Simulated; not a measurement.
Start of a relaxation of silicon (0 0 1) on cubic CsPbBr3 (0 0 1) (film strained to the substrate, started from cuts of the bulks and a machine-learned relaxation; slabs Cs6Br14Pb4 and Si60, which can lie off the formulas), prepared with a machine-learned potential:

```
CELL_PARAMETERS angstrom
      8.48528     0.00000    -0.00347
      0.00000     8.48528    -0.01532
      3.87606    -3.94626    32.60934
ATOMIC_POSITIONS crystal
  Cs 0.49288 0.49306 0.05589
  Cs 0.94731 0.98309 0.05414
  Br 0.54358 0.88082 0.02876
  Br 0.91711 0.56016 0.02479
  Cs 0.39794 0.60622 0.22685
  Cs 0.90335 0.08924 0.22397
  Pb 0.43452 0.04238 0.12897
  Pb 0.94143 0.53859 0.13142
  Br 0.18801 0.27116 0.10678
  Br 0.68272 0.80190 0.14768
  Br 0.69984 0.27934 0.11941
  Br 0.19730 0.77919 0.11711
  Br 0.37875 0.18139 0.21841
  Br 0.89953 0.50937 0.22251
  Cs 0.30904 0.69205 0.39368
  Cs 0.83632 0.13920 0.39019
  Pb 0.36253 0.14910 0.31263
  Pb 0.85184 0.63189 0.31540
  Br 0.10191 0.40350 0.32694
  Br 0.60812 0.88353 0.31221
  Br 0.60028 0.40797 0.34587
  Br 0.10545 0.87688 0.29491
  Br 0.25912 0.10587 0.39548
  Br 0.88710 0.74298 0.42551
  Si 0.46609 0.50628 0.53392
  Si 0.07313 0.71112 0.53371
  Si 0.27510 0.12036 0.53424
  Si 0.86891 0.31469 0.53590
  Si 0.66896 0.91779 0.53392
  Si 0.24778 0.51649 0.49577
  Si 0.90447 0.82854 0.49466
  Si 0.11801 0.26605 0.49761
  Si 0.65533 0.32442 0.49686
  Si 0.52640 0.07144 0.49540
  Si 0.53296 0.25298 0.62082
  Si 0.12800 0.45576 0.62059
  Si 0.33345 0.85222 0.61898
  Si 0.93728 0.05094 0.61949
  Si 0.72670 0.65627 0.61950
  Si 0.34956 0.33506 0.57944
  Si 0.94623 0.53797 0.57770
  Si 0.15700 0.93349 0.57544
  Si 0.75405 0.13201 0.57811
  Si 0.54930 0.73113 0.57499
  Si 0.39296 0.59458 0.70506
  Si 0.99295 0.79452 0.70509
  Si 0.19315 0.19357 0.70499
  Si 0.79269 0.39408 0.70530
  Si 0.59367 0.99345 0.70517
  Si 0.21234 0.67539 0.66241
  Si 0.81280 0.87388 0.66223
  Si 0.01170 0.27302 0.66259
  Si 0.61297 0.47492 0.66261
  Si 0.41262 0.07181 0.66247
  Si 0.45377 0.33714 0.79037
  Si 0.05445 0.53557 0.79057
  Si 0.25466 0.93414 0.79018
  Si 0.85470 0.13573 0.79023
  Si 0.65547 0.73366 0.79053
  Si 0.27336 0.41490 0.74755
  Si 0.87445 0.61448 0.74765
  Si 0.07408 0.01470 0.74767
  Si 0.67303 0.21475 0.74782
  Si 0.47474 0.81394 0.74783
  Si 0.31946 0.67872 0.87758
  Si 0.92077 0.87281 0.87535
  Si 0.11182 0.27913 0.87482
  Si 0.71186 0.47786 0.87782
  Si 0.51698 0.07548 0.87357
  Si 0.14032 0.75346 0.83328
  Si 0.73850 0.95357 0.83241
  Si 0.92943 0.35854 0.83316
  Si 0.53516 0.55611 0.83386
  Si 0.33322 0.15656 0.83207
  Si 0.33867 0.33817 0.95699
  Si 0.99466 0.64272 0.95933
  Si 0.21073 0.08651 0.95638
  Si 0.74927 0.14859 0.95553
  Si 0.61699 0.89745 0.95763
  Si 0.19755 0.49395 0.91839
  Si 0.79506 0.70141 0.92017
  Si 0.99745 0.09652 0.91714
  Si 0.59153 0.29124 0.91857
  Si 0.39921 0.90518 0.91901
```

These are PBE (plane waves to 420 eV, PAW) values and carry that method's errors. Spin–orbit coupling is left out; the runs are not spin-polarised. Its k-point mesh 3×3×1, Fermi–Dirac width 0.05 eV.

Held fixed: cell quantities a, b, gamma; free forces relaxed under 0.04 eV/Å.

What does it relax into, and how much energy is released?

The energy falls by 2.383 eV, and the end has space group P1.

```
CELL_PARAMETERS angstrom
      8.48521    -0.00012    -0.03386
     -0.00008     8.48515    -0.04969
      3.75898    -4.07967    31.86782
ATOMIC_POSITIONS crystal
  Cs 0.49203 0.45396 0.04288
  Cs 0.94322 0.00503 0.05704
  Br 0.53140 0.86542 0.02816
  Br 0.93149 0.55042 0.03244
  Cs 0.40229 0.58647 0.22156
  Cs 0.91177 0.09498 0.22351
  Pb 0.43603 0.04018 0.12813
  Pb 0.93424 0.55004 0.12764
  Br 0.18842 0.28831 0.11834
  Br 0.68676 0.81378 0.14816
  Br 0.67699 0.30211 0.12780
  Br 0.18394 0.79557 0.13956
  Br 0.37981 0.14062 0.21623
  Br 0.89853 0.53746 0.22274
  Cs 0.34204 0.70747 0.39069
  Cs 0.85309 0.14104 0.39384
  Pb 0.36357 0.13356 0.31595
  Pb 0.86903 0.63076 0.31707
  Br 0.12950 0.39924 0.31623
  Br 0.62163 0.87750 0.30652
  Br 0.62437 0.37846 0.32537
  Br 0.11668 0.87922 0.29986
  Br 0.27585 0.13575 0.40227
  Br 0.85418 0.69424 0.41661
  Si 0.44426 0.50444 0.53012
  Si 0.05529 0.69905 0.52721
  Si 0.28346 0.10563 0.53017
  Si 0.86520 0.30581 0.53287
  Si 0.67800 0.90775 0.52777
  Si 0.24673 0.52422 0.48451
  Si 0.92740 0.86675 0.48679
  Si 0.13204 0.28951 0.50417
  Si 0.61674 0.29068 0.50762
  Si 0.52162 0.03938 0.48511
  Si 0.53261 0.24678 0.61872
  Si 0.11984 0.45527 0.61843
  Si 0.32895 0.84773 0.61529
  Si 0.93798 0.04691 0.61804
  Si 0.71591 0.65349 0.61807
  Si 0.34320 0.32910 0.57804
  Si 0.93446 0.53803 0.57525
  Si 0.14868 0.92148 0.57050
  Si 0.75422 0.12001 0.57588
  Si 0.54629 0.72804 0.57016
  Si 0.38796 0.59448 0.70497
  Si 0.98859 0.79470 0.70439
  Si 0.19402 0.19399 0.70441
  Si 0.78970 0.39298 0.70507
  Si 0.58994 0.99319 0.70481
  Si 0.20836 0.67526 0.66087
  Si 0.80811 0.87229 0.66087
  Si 0.01004 0.27227 0.66176
  Si 0.60675 0.47222 0.66194
  Si 0.40951 0.06699 0.66057
  Si 0.45089 0.34092 0.79305
  Si 0.05348 0.53826 0.79151
  Si 0.25228 0.93747 0.79091
  Si 0.85304 0.13873 0.79092
  Si 0.65548 0.73493 0.79230
  Si 0.27203 0.41569 0.74850
  Si 0.87311 0.61543 0.74796
  Si 0.07111 0.01686 0.74743
  Si 0.66715 0.21606 0.74865
  Si 0.47359 0.81453 0.74861
  Si 0.31821 0.68450 0.88074
  Si 0.92597 0.87944 0.87897
  Si 0.10069 0.28215 0.87818
  Si 0.71522 0.48334 0.88227
  Si 0.51744 0.07788 0.87441
  Si 0.14047 0.75733 0.83489
  Si 0.74308 0.95701 0.83437
  Si 0.92660 0.36403 0.83437
  Si 0.53645 0.56024 0.83755
  Si 0.32544 0.16115 0.83495
  Si 0.33668 0.30916 0.94256
  Si 0.02410 0.70181 0.96740
  Si 0.20766 0.08705 0.96464
  Si 0.75209 0.16501 0.96888
  Si 0.62832 0.91028 0.95583
  Si 0.18197 0.50629 0.92220
  Si 0.81000 0.70380 0.92525
  Si 0.99258 0.10478 0.92369
  Si 0.60891 0.28521 0.92208
  Si 0.39707 0.91679 0.92197
```
